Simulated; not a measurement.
## Unnamed-code run on SrF2 (I4mm, 3 atoms in the cell): self-consistent single point

Method of the run: PBE, PAW files (plane waves; the unnamed code).

The input file:

Unnamed-code input:
```yaml
# SrF2
crystal:
  lattice:
    - [0.000000, 2.885500, 2.885500]
    - [2.885500, 0.000000, 2.885500]
    - [2.885500, 2.885500, 0.000000]
  atoms:
    - { symbol: Sr, position: [0.008664, 0.008664, -0.008664] }
    - { symbol: F, position: [0.250000, 0.250000, 0.250000] }
    - { symbol: F, position: [0.750000, 0.750000, 0.750000] }
basis:
  ecutwfc: 30.9 Ry
kpoints:
  mp_grid: { grid: [7, 7, 7] }
hamiltonian:
  xc: pbe
  pseudopotentials: { paw: { folder: ./paw }, kind: paw }
scf:
  occupations: { method: fermi_dirac, width: 0.0015 Ry }
output:
  forces: true
  eigenvalues: true
  stress: true
```

Log, with long lists cut:

```
WARN dft: RAYON_NUM_THREADS=1 ignored (pool sized by the plan → 1); use --threads N
Pseudopotentials: kind: paw
Pseudopotential: Sr, paw, valence charge 10
Pseudopotential: F, paw, valence charge 7
Crystal: 3 atoms, lattice volume = 48.050 Å³
Basis set: ecut = 420.4159175005146 eV, 941 PW (Γ), exchange–correlation on 60×60×60 points (8 copies of the dense FFT grid, shifted against one another)
Bands: 16, of which v1, the nominal top of the filled ones, is band 12 counted from 1 (11 counted from 0)
Symmetry: 8 space group operations
Space group: I4mm (ITA 107), of the structure as read, at distance tolerance 3.6e-5 Å
k-points: 40 of 343 (time reversal used)
Initial density: superposition of atomic densities (chi_scale 0.1, normalization cell, long waves kept (reshape's long-wave potential 0.00 eV rms))
Initial wavefunctions: pseudopotential atomic-orbital guess
Eigensolver: davidson
Functional: x = pbe(κ = 0.804, μ = 0.2195149727645171), c = pbe(β = 0.06672455060314922)
SCF iter   1: F=—  HF=-5169.647420 eV  |F-HF|=—  |Δ(HF+E_count)|=         —  Δρ=1.34e-1  dr2=7.90e0  ethr=3.10e-3  ⟨swp⟩=10.1  Hψ=4688  notcnv=0
all-band conjugate gradients solve this SCF's bands
preconditioner: auto → none
SCF iter   2: F=—  HF=-5167.218657 eV  |F-HF|=—  |Δ(HF+E_count)|=    2.43e0  Δρ=2.78e-2  dr2=2.68e-1  ethr=3.10e-3  ⟨swp⟩=3.9  Hψ=1819  notcnv=0
SCF iter   3: F=—  HF=-5167.185212 eV  |F-HF|=—  |Δ(HF+E_count)|=   3.34e-2  Δρ=9.23e-3  dr2=3.31e-2  ethr=1.12e-3  ⟨swp⟩=3.0  Hψ=1256  notcnv=0
SCF iter   4: F=—  HF=-5167.201501 eV  |F-HF|=—  |Δ(HF+E_count)|=   1.63e-2  Δρ=2.18e-3  dr2=1.73e-3  ethr=1.38e-4  ⟨swp⟩=2.9  Hψ=1229  notcnv=0
SCF iter   5: F=—  HF=-5167.202799 eV  |F-HF|=—  |Δ(HF+E_count)|=   1.30e-3  Δρ=2.69e-4  dr2=3.74e-5  ethr=7.19e-6  ⟨swp⟩=2.2  Hψ=1142  notcnv=0
SCF iter   6: F=—  HF=-5167.202750 eV  |F-HF|=—  |Δ(HF+E_count)|=   4.92e-5  Δρ=6.61e-5  dr2=2.02e-6  ethr=1.56e-7  ⟨swp⟩=2.0  Hψ=1112  notcnv=0
SCF iter   7: F=—  HF=-5167.202749 eV  |F-HF|=—  |Δ(HF+E_count)|=   5.90e-7  Δρ=1.42e-5  dr2=1.03e-7  ethr=8.40e-9  ⟨swp⟩=3.0  Hψ=1188  notcnv=0
SCF iter   8: F=-5167.202749 eV  HF=-5167.202749 eV  |F-HF|=3.27e-9  |Δ(HF+E_count)|=   3.22e-8  Δρ=3.03e-6  dr2=4.20e-9  ethr=4.17e-10  ⟨swp⟩=6.5  Hψ=3460  notcnv=0
SCF 1 converged in 8 iterations: F = -5167.202749 eV  dr2 = 4.20e-9
SCF converged after 8 iterations
Free energy (F): -5167.202749 eV
Harris-Foulkes:  -5167.202749 eV  (|F-HF|=3.27e-9)
Internal energy: -5167.202749 eV  (E = F + TS)
E sigma→0 (E₀):  -5167.202749 eV
Fermi energy:    6.792505 eV
--- Per-component energies (eV) ---
  E_band       = -140.338909
  E_kinetic    = 631.831630
  E_local      = -1822.556320  (includes V_loc(G=0)·N_el)
  E_nonlocal   = 407.851184
  E_hartree    = 593.650710
  E_xc         = -331.954004
  E_vxc        = -356.490511  (∫ρ·V_xc dr)
  E_paw        = -3100.314042  (= ΣΔE_a)
  E_vpaw       = -188.279674  (= ΣTr[D̂ρ^β])
  E_aug_tail   = 0.001407  (compensation charges beyond the density's cutoff)
  E_ewald      = -1545.713314
  E_smearing   = -0.000000  (= −TS)
  E_closure    = -0.000000  (closes the sum)
  Σ components = -5167.202749   (vs F -5167.202749, Δ=0.00e0)
--- Forces (eV/Å), atoms counted from 1 ---
  atom   1  Sr    -0.00000000    -0.00000000    -0.23383166
  atom   2  F      0.00000000    -0.00000000     0.11693636
  atom   3  F      0.00000000     0.00000000     0.11693636
  max |Σ_I F_I| component: 4.11e-5 eV/Å
--- Stress (GPa, compression-positive) ---
        3.299469       0.000000       0.000000
        0.000000       3.299469       0.000000
        0.000000       0.000000       3.244687
  P = ⅓ Tr σ = 3.2812 GPa (32.812 kbar)
  The stress holds the Pulay correction. Without it, at fixed plane waves, as pw.x and ABINIT print it: P = 3.0108 GPa
--- Band table (eV; the first three rows and the last of 40) ---
  k-point 0: bands = ["-26.7480", "-16.1369", "-15.7262", "-8.6532", "-8.6532", "-8.6505", "1.5291", "1.5312", "1.5312", "3.1563", "3.1595", "3.1595", "10.2887", "13.4443", "13.4582", "15.9611"]
  k-point 1: bands = ["-26.7361", "-16.1598", "-15.7593", "-8.6714", "-8.6698", "-8.6309", "1.6117", "1.6201", "1.7263", "2.9678", "3.0982", "3.0993", "10.7847", "13.4547", "13.4661", "15.7282"]
  k-point 2: bands = ["-26.7090", "-16.1918", "-15.8554", "-8.7068", "-8.7061", "-8.5852", "1.8217", "1.8278", "2.1457", "2.6128", "2.9612", "2.9619", "11.8823", "13.4976", "13.5032", "15.1921"]
  k-point 39: bands = ["-26.6630", "-16.2760", "-15.9724", "-8.8561", "-8.8307", "-8.3624", "1.2981", "2.2761", "2.3578", "2.8976", "2.9997", "3.2358", "11.6026", "13.6711", "14.6731", "15.3244"]
```

The run converged in 8 iterations.

The starting cell has typed, rounded lattice constants, without a prior relaxation at this level. Its lattice was rescaled by up to half a per cent. One atom was moved a little off its site on purpose. With a pressure of about 3 GPa the cell is away from its equilibrium volume at this level. The unnamed code's pressure includes its estimate of the finite-basis (Pulay) stress.
